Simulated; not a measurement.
Consider the following.

```yaml
crystal:
  lattice:
    - [4.05298, 0.00000, 0.00000]
    - [0.00000, 5.73177, 0.00000]
    - [0.00000, 0.00000, 26.46355]
  atoms:
    - { symbol: Tl, position: [0.00000, 0.25000, 0.28814] }
    - { symbol: Br, position: [0.50000, 0.75000, 0.28636] }
    - { symbol: Tl, position: [0.00000, 0.75000, 0.38959] }
    - { symbol: Br, position: [0.50000, 0.25000, 0.38991] }
    - { symbol: Tl, position: [0.00000, 0.25000, 0.50000] }
    - { symbol: Br, position: [0.50000, 0.75000, 0.50000] }
    - { symbol: Tl, position: [0.00000, 0.75000, 0.61041] }
    - { symbol: Br, position: [0.50000, 0.25000, 0.61009] }
    - { symbol: Tl, position: [0.00000, 0.25000, 0.71186] }
    - { symbol: Br, position: [0.50000, 0.75000, 0.71364] }
```

No spin polarisation.

All numbers come from PBE (PAW; 420 eV plane waves; no SOC), earlier PAW set. Settings: 8×6×1 k-points, 0.05 eV Fermi–Dirac smearing. The cell is a slab with vacuum along z.

### Question
Predict the gap character, band gap and smallest direct gap.

### Answer
```json
{
 "gap_character": "indirect, Y → X",
 "band_gap": "2.11 eV",
 "smallest_direct_gap": "2.15 eV"
}
```

Spin-orbit coupling, missing from the scalar runs, can matter with Tl. No phonon test of stability was made. The cell was made from TlBr in the CsCl type structure (space group Pm-3m, No. 221) by this change: a free-standing slab of 5 layers (10 atoms, 2 a layer) is cut normal to [110], with 15 Å of vacuum and the in-plane cell held at bulk.
